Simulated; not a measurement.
Consider HfSi$_{2}$ in the fluorite structure (space group Fm-3m, No. 225; a = 6.1823 Å; a hypothetical phase, not in the database extracts checked; relaxed with 0.1 eV smearing). Axes: x, y, z lie along the cube axes.

The values are results of DFT with PBEsol, PAW potentials and a 420 eV plane-wave cutoff, scalar-relativistic without spin-orbit coupling, not measurements.

Perturbation: uniaxial strain ε_zz = −1.53 %, all other strain components held at zero; the atoms relax in the strained cell.

**Question.** Predict the stress tensor and what it implies for the stiffness.

**Answer.** Stress of the strained cell less that of the base (GPa, compression positive):
```
    2.1     0.0     0.0
    0.0     2.1     0.0
    0.0     0.0     0.1
```

Then −Δσ_ii/ε with ε = -0.0153 gives secant stiffness values (nonlinear terms included at this strain): C33 ≈ 7.4 GPa, C13 ≈ 134 GPa and C23 ≈ 134 GPa.

An off-diagonal value above the diagonal one breaks a Born criterion: the base is elastically unstable at this level, or the strain is beyond its stable range.

Stability against other distortions was not tested. All final runs are without spin polarisation.
